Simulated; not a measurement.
Start from MoSe2 in the 2H-MoS2 type structure (space group P6_3/mmc, No. 194; a = 3.3054 Å, c = 13.0957 Å; layered, stacked along the Cartesian z axis).

The values are results of r2SCAN+rVV10, no spin-orbit coupling, not measurements.

For the base:

The lattice parameter a is 330.5 pm.

One thing is altered: a hydrostatic pressure of 0.9 GPa.

Predict the new lattice parameter a.

The lattice parameter a falls by 0.97 pm, from 330.5 pm to 329.6 pm.

Load acts through the strain it causes; cell and atoms are relaxed under it. No phonon test of stability was made.
